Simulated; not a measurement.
Start from CuAu (space group P4/mmm, No. 123; a = 2.8531 Å, c = 3.5703 Å; relaxed with 0.1 eV smearing). Axes: x, y, z lie along a, b, c of the conventional cell.

Calculations: r2SCAN, PAW, 500 eV (spin-orbit coupling left out).

Before the change:

| Item | Value |
|---|---|
| Shortest interatomic distance | 2.694 Å |
| Band gap | zero |

One thing is altered: uniaxial stress, 3 GPa tension along x, with the cell and atoms free to relax against it.

Problem. Predict the new energy relative to the base.

Solution. The energy goes up by 7.1 meV/atom.

Problem. How does this affect the strain response?

Solution. The strain response (xx, yy, zz) comes out as (+32.91, −2.61, −22.06) %.

Problem. Predict the new shortest interatomic distance.

Solution. The shortest interatomic distance grows by 0.0376 Å (2.694 Å → 2.731 Å).

Problem. Predict the new band gap.

Solution. The band gap is still zero.

Stability under load was not tested beyond the relaxation. The final runs are not spin-polarised. Under 3 GPa tension along x the cell switched to another orientation of the same layered P4/mmm structure: its long axis now lies along x instead of z. The large strains are therefore mostly this reorientation, not an elastic response.
